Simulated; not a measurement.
## Worked example: self-consistent single point of SiO₂ (P3_221, 9 atoms in the cell) in the unnamed code

Computed with HSE06, PAW files made with PBE (plane waves; the unnamed code).

This input was run:

Unnamed-code input:
```yaml
# SiO2
crystal:
  lattice:
    - [4.848220, 0.000000, 0.000000]
    - [-2.424110, 4.198682, 0.000000]
    - [0.000000, 0.000000, 5.356130]
  atoms:
    - { symbol: Si, position: [0.000000, 0.468800, 0.333333] }
    - { symbol: Si, position: [0.531200, 0.531200, 0.000000] }
    - { symbol: Si, position: [0.468800, 0.000000, 0.666667] }
    - { symbol: O, position: [0.144540, 0.731440, 0.547820] }
    - { symbol: O, position: [0.268560, 0.413100, 0.214487] }
    - { symbol: O, position: [0.586900, 0.855460, 0.881153] }
    - { symbol: O, position: [0.731440, 0.144540, 0.452180] }
    - { symbol: O, position: [0.413100, 0.268560, 0.785513] }
    - { symbol: O, position: [0.855460, 0.586900, 0.118847] }
basis:
  ecutwfc: 420.0 eV
kpoints:
  mp_grid: { grid: [4, 4, 3] }
hamiltonian:
  xc: hse06
  pseudopotentials: { paw: { folder: ./paw }, kind: paw }
scf:
  occupations: { method: fixed }
output:
  forces: true
  eigenvalues: true
  stress: true
```

Output (repeated stretches shortened):

```
WARN the atoms were moved onto the symmetric positions of the space group found under crystal.symmetry.tolerance 1.0e-5 (fractional …
WARN output.stress: scf.convergence.dr2_threshold = 1e-7 eV (the SCF's general default) is looser than the 9e-10 eV advised for a printed stress (1e-10 eV for …
WARN output.stress: scf.exx.energy_threshold = 1e-6 eV is looser than the 9e-8 eV advised for a stress under a hybrid functional (1e-8 eV for each atom of the …
   [... lines left out ...]
Basis set: ecut = 420 eV, 2135 PW (Γ), exchange–correlation on 72×72×72 points (8 copies of the dense FFT grid, shifted against one another)
Bands: 33, of which v1, the nominal top of the filled ones, is band 24 counted from 1 (23 counted from 0)
Symmetry: 6 space group operations
Space group: P3221 (ITA 154), of the structure as read, at distance tolerance 4.8e-5 Å
k-points: 9 of 48 (time reversal used)
PAW frozen core: Si, regenerated for the run's functional, and the local potential with it
PAW frozen core: O, regenerated for the run's functional, and the local potential with it
Initial density: superposition of atomic densities (chi_scale 0.1, normalization cell, long waves kept (reshape's long-wave potential 0.01 eV rms))
Initial wavefunctions: pseudopotential atomic-orbital guess
Eigensolver: davidson
Functional: x = pbe(κ = 0.804, μ = 0.2195149727645171), c = pbe(β = 0.06672455060314922), warm-up for x = pbe(κ = 0.804, μ = 0.2195149727645171) + 0.25 (exact − pbe) at short range (hse, ω = 0.20786987370883472 Å⁻¹), c = pbe(β = [...]
   [... inner SCF lines left out ...]
SCF 1 stopped early in 5 iterations: F = -5321.890499 eV  dr2 = 8.67e-4
Functional: x = pbe(κ = 0.804, μ = 0.2195149727645171) + 0.25 (exact − pbe) at short range (hse, ω = 0.20786987370883472 Å⁻¹), c = pbe(β = 0.06672455060314922); HSE06 as pw.x's `hse` composes it (authors' and Libxc's form: `xc: wpbeh`)
Exchange kernel: α = 0.2500, screened, ω = 0.2079 Å⁻¹, Wigner–Seitz truncation, v(0) = 1040.9089 eV·Å³, q-mesh 4×4×3, nearest image of the exchange supercell L = 16.07 Å, pair-density grid 24×24×27, without the augmentation charges, whose exchange [...]
SCF 2 stopped early in 6 iterations: F = -5323.132491 eV  dr2 = 2.78e-7
hybrid outer 1: dexx = +1.543e-2 eV, tail = 2.59e-5 eV
Exchange kernel: α = 0.2500, screened, ω = 0.2079 Å⁻¹, Wigner–Seitz truncation, v(0) = 1040.9089 eV·Å³, q-mesh 4×4×3, nearest image of the exchange supercell L = 16.07 Å, pair-density grid 24×24×27, without the augmentation charges, whose exchange [...]
SCF 3 converged in 5 iterations: F = -5323.132705 eV  dr2 = 7.14e-10
hybrid outer 2: dexx = +2.468e-7 eV, tail = 8.16e-9 eV, Δε = 8.97e-4 eV (about 1.83e-5 eV left of the loop's levels), ΔF = 1.48e-3 eV/Å (tail 2.23e-4)
The result ahead of the solve for the band table, with the exchange loop's own table, told since no file at a place of the run's own has it by now …
hybrid SCF converged: 2 outer / 11 inner (+5 warm-up), last move |dexx| = 2.47e-7 eV, tail = 8.16e-9 eV
Stability not checked (fock_operator)
Free energy (F): -5323.132705 eV
Frozen-core exchange: fock
Harris-Foulkes:  -5323.132705 eV  (|F-HF|=2.96e-10)
Internal energy: -5323.132705 eV  (E = F + TS)
E sigma→0 (E₀):  -5323.132705 eV
Fermi energy:    1.472423 eV
--- Per-component energies (eV) ---
  E_band       = -282.422813
  E_kinetic    = 1183.367087
  E_local      = -2901.620304  (includes V_loc(G=0)·N_el)
  E_nonlocal   = 374.798094
  E_hartree    = 1065.410593
  E_xc         = -487.604470
  E_vxc        = -559.503930  (∫ρ·V_xc dr)
  E_exx        = -139.220911  (= α·E_x^exact, valence–valence)
  E_paw        = -2501.195303  (= ΣΔE_a)
  E_vpaw       = -231.847939  (= ΣTr[D̂ρ^β])
  E_aug_tail   = 0.004926  (compensation charges beyond the density's cutoff)
  E_ewald      = -1916.735112
  E_core_change = -0.337308  (= ΣΔE_core)
  E_smearing   = -0.000000  (= −TS)
  E_closure    = 0.000003  (closes the sum)
  Σ components = -5323.132705   (vs F -5323.132705, Δ=0.00e0)
--- Forces (eV/Å), atoms counted from 1 ---
  atom   1  Si    -0.01158075     0.02005845     0.00000000
  atom   2  Si    -0.01158075    -0.02005845    -0.00000000
  atom   3  Si     0.02316150    -0.00000000    -0.00000000
  atom   4  O     -0.39712264    -0.03432437     0.23203733
  atom   5  O      0.22828710    -0.32675611     0.23203733
  atom   6  O      0.16883554     0.36108048     0.23203733
  atom   7  O      0.16883554    -0.36108048    -0.23203733
  atom   8  O     -0.39712264     0.03432437    -0.23203733
  atom   9  O      0.22828710     0.32675611    -0.23203733
  max |Σ_I F_I| component: 5.55e-17 eV/Å
--- Stress (GPa, compression-positive) ---
   [... lines left out ...]
Free energy (F): -5323.132705 eV
Fermi energy:    1.472448 eV
   [... lines left out ...]
--- Stress (GPa, compression-positive) ---
        9.577495      -0.000000       0.000000
       -0.000000       9.577495       0.000000
        0.000000       0.000000       9.440792
  P = ⅓ Tr σ = 9.5319 GPa (95.319 kbar)
  The stress holds the Pulay correction. Without it, at fixed plane waves, as pw.x and ABINIT print it: P = 9.2837 GPa
--- Band table (eV; the first three rows and the last of 9) ---
  k-point 0: bands = ["-19.6857", "-18.0080", "-18.0080", "-17.2862", "-17.2638", "-17.2638", "-7.1987", "-7.1987", "-4.2727", "-4.1745", "-4.0284", "-4.0284", "-1.7500", "-1.7500", "-1.4987", "-1.1804", "-0.0797", "-0.0797", "-0.0530", "0.3874", [...]
  k-point 1: bands = ["-19.4501", "-18.8158", "-17.4070", "-17.2852", "-17.2798", "-17.2443", "-8.2324", "-5.7329", "-4.6571", "-4.4052", "-4.3324", "-3.4636", "-1.7217", "-1.4740", "-1.3398", "-0.8426", "-0.5500", "-0.4046", "-0.2374", "-0.1479", [...]
  k-point 2: bands = ["-19.4880", "-18.2272", "-17.9796", "-17.3467", "-17.3004", "-17.2716", "-7.2861", "-6.7915", "-4.3258", "-4.3004", "-4.1513", "-3.6771", "-1.9540", "-1.6103", "-1.4303", "-0.8827", "-0.6631", "-0.1838", "-0.1279", "0.2945", [...]
  k-point 8: bands = ["-19.0810", "-18.6093", "-18.0250", "-17.3740", "-17.3445", "-17.2989", "-7.2376", "-6.0920", "-5.2783", "-4.1367", "-3.8041", "-3.6396", "-2.0042", "-1.7321", "-1.3495", "-0.9386", "-0.6368", "-0.4272", "0.0757", "0.2720", [...]
```

The run converged, with 16 iterations in all over 3 SCF loops.

The starting cell comes from a database of computed structures (which also holds hypothetical and non-ambient phases and stackings), without a prior relaxation at this level. Its lattice was rescaled by a random factor within 2.5 % of one. With a pressure of about 10 GPa the cell is away from its equilibrium volume at this level. The unnamed code's pressure includes its estimate of the finite-basis (Pulay) stress.

Cost on one core of a shared machine: roughly 70 s.
